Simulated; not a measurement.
Sc on the 1x1 (100) surface of rock-salt ZrN (cut with top plane N + Zr), one in a 2x2 cell, energies for each (42.2 Å²). Energies are against an atom of hcp Sc, without zero-point or thermal terms; each row is named by its start.

The numbers are results of PBE (plane waves to 420 eV, PAW), not measurements.

Q: Which site binds most strongly?
(A) top Zr
(B) hollow N-N-Zr-Zr
(C) top N

A: C, top N. Adsorption energies: top N 1.31 eV; hollow N-N-Zr-Zr 2.12 eV; top Zr 3.24 eV.
